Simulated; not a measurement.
Start of a relaxation of (CdSe)1/(CdTe)3 wurtzite (10-10) superlattice on CdTe (CdTe held in this type, which need not be the stable form):

```
CELL_PARAMETERS angstrom
      4.67520     0.00000     0.00000
      0.00000     7.66540     0.00000
      0.00000     0.00000    15.77327
ATOMIC_POSITIONS crystal
  Cd 0.00000 0.00000 0.00000
  Se 0.00000 0.37600 0.00000
  Cd 0.50000 0.50000 0.07670
  Se 0.50000 0.87600 0.07670
  Cd 0.50000 0.00000 0.23894
  Te 0.50000 0.37600 0.23894
  Cd 0.00000 0.50000 0.32449
  Te 0.00000 0.87600 0.32449
  Cd 0.00000 0.00000 0.49558
  Te 0.00000 0.37600 0.49558
  Cd 0.50000 0.50000 0.58112
  Te 0.50000 0.87600 0.58112
  Cd 0.50000 0.00000 0.75221
  Te 0.50000 0.37600 0.75221
  Cd 0.00000 0.50000 0.83776
  Te 0.00000 0.87600 0.83776
```

Computed with PBE (plane waves to 420 eV, PAW). Spin–orbit coupling is left out. Its k-point mesh 5×3×2, Fermi–Dirac width 0.01 eV.

Held fixed: cell quantities a, b, angles; free forces relaxed under 0.02 eV/Å.

Q: What does it relax into, and how much energy is released?

A: The energy falls by 0.134 eV, and the end has space group Pmn2_1, which the start had and the run cannot lower.

```
CELL_PARAMETERS angstrom
      4.67520     0.00000     0.00000
      0.00000     7.66540     0.00000
      0.00000     0.00000    15.68680
ATOMIC_POSITIONS crystal
  Cd 0.00000 0.02005 0.00436
  Se 0.00000 0.38142 0.00514
  Cd 0.50000 0.52005 0.07234
  Se 0.50000 0.88142 0.07156
  Cd 0.50000 0.99365 0.23407
  Te 0.50000 0.37132 0.24004
  Cd 0.00000 0.49694 0.32570
  Te 0.00000 0.87167 0.32151
  Cd 0.00000 0.99738 0.49346
  Te 0.00000 0.37157 0.49742
  Cd 0.50000 0.49738 0.58323
  Te 0.50000 0.87157 0.57927
  Cd 0.50000 0.99694 0.75099
  Te 0.50000 0.37167 0.75518
  Cd 0.00000 0.49365 0.84263
  Te 0.00000 0.87132 0.83666
```
